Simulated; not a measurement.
# Response to strain in MgS

Take MgS in the rock salt structure (space group Fm-3m, No. 225; a = 5.230 Å) as the base. Axes: x, y, z lie along the cube axes.

Strains are applied to the cell and any free atomic positions relax; under biaxial strain the out-of-plane vector relaxes too.

The values are results of PBE/PAW, spin-orbit coupling left out, not measurements.

Candidates:
(a) biaxial strain +3.00 %, plane normal [001], relaxed out of plane
(b) biaxial strain +0.50 %, plane normal [001], relaxed out of plane
(c) biaxial strain −2.50 %, plane normal [001], relaxed out of plane

For the base:

Band gap: 2.76 eV

Problem. Order them by band gap, highest first.

Solution. (b) biaxial strain +0.50 %, plane normal [001], relaxed out of plane (2.71 eV), (c) biaxial strain −2.50 %, plane normal [001], relaxed out of plane (2.67 eV), (a) biaxial strain +3.00 %, plane normal [001], relaxed out of plane (2.48 eV)

Stability against distortions was not tested.
